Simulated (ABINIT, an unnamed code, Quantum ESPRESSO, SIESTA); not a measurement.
Code comparison for PtSe2 (P-3m1, 3 atoms in the cell)

Self-consistent single point.

```
PtSe2
1.0
    1.81875    -3.15016     0.00000
    1.81875     3.15016     0.00000
    0.00000     0.00000     4.95402
Pt Se
1 2
Direct
  0.00000   0.00000   0.00000
  0.33333   0.66667   0.25500
  0.66667   0.33333   0.74500
```

Shared settings, as the unnamed code writes them: kpoints.mp_grid.grid = 8 8 5; magnetization.spin_orbit = true; scf.occupations.method = fermi_dirac; scf.occupations.width = 0.02 eV. Potentials and cutoffs stand in the table.

```csv
code,model,pressure (GPa),largest force (eV/Å),cutoff
Quantum ESPRESSO,"PBE, spin-orbit coupling, PSlibrary fully relativistic ultrasoft (PBE) pseudopotentials",18.65,1.416,45 Ry
SIESTA,"GGA PBE with spin-orbit coupling, numerical atomic orbitals TZP, PseudoDojo PBE fully relativistic norm-conserving potentials (rewritten from UPF to PSML)",–,1.854,grid 400 Ry
unnamed code,"PBE with spin-orbit coupling, default PAW files",16.92,1.219,default
ABINIT,"PBE, spin-orbit coupling, PAW (JTH v2.0 PBE PAW)",17.69,1.346,571 eV
```

A dash marks a value that a program does not give, or that is left out as unsure.

The spread over the programs that give each value: pressure within 1.73 GPa; largest force within 0.635 eV/Å.

SIESTA uses small atom-centred bases, whose incompleteness enters pressures, forces and empty levels differently from a plane-wave cutoff. The unnamed code's pressure is given at a fixed set of plane waves, as the other plane-wave codes print theirs; with its correction for the finite basis it is 16.95 GPa. In the force vectors, SIESTA (by 0.508) and the unnamed code (by 0.127) lie more than 0.08 eV/Å from the median of the plane-wave programs.

The starting cell has typed, rounded lattice constants, without a prior relaxation at this level. Its lattice was rescaled by a random factor within 2.5 % of one.

Left out of this page: Elk and FLEUR (not drawn, or without a comparable value).

Keys are those of the unnamed code.
